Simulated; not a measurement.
# Worked sum: formation energy of NaBi (P4/mmm) from the elements

We look at the formation energy of NaBi (P4/mmm) from the elements. Reaction: Bi (R-3m) + Na (bcc) → NaBi (P4/mmm). A negative value means that the right-hand side lies lower. The value is per atom of the solid.

NaBi (P4/mmm), 2 atoms in the cell; this is a cell from a database of computed structures that this text hasn't matched to a measured one. Conventional cell: a = b = 3.447 Å, c = 4.895 Å, α = β = γ = 90.00°.

Setting: static, neutral cells (PAW) whose structures rest at the PBE level. The program runs with its default PAW set. A dispersion term (D3(BJ), or D4 for r2SCAN) was computed beside these levels and is taken off wherever the name lacks it. The runs are scalar-relativistic, without spin-orbit coupling.

Total energies of the cells in eV, at zero smearing width. They compare only within one column; the weights balance every element.

```
cell           atoms  weight           PBE
-------------  -----  ------  ------------
NaBi (P4/mmm)      2      +2  -13883.59798
Bi (R-3m)          2      −1  -24793.09826
Na (bcc)           1      −2   -1486.41625
```

PBE: 2 × (-13883.59798) − (-24793.09826) − 2 × (-1486.41625) = -1.265 eV; dividing by 4 atoms gives -0.32 eV/atom.

What follows from the PBE value: A formula unit of NaBi has 2 atoms, so it forms with -0.3163 × 2 = -0.633 eV, or -61.1 kJ/mol at 96.485 kJ/mol per eV.
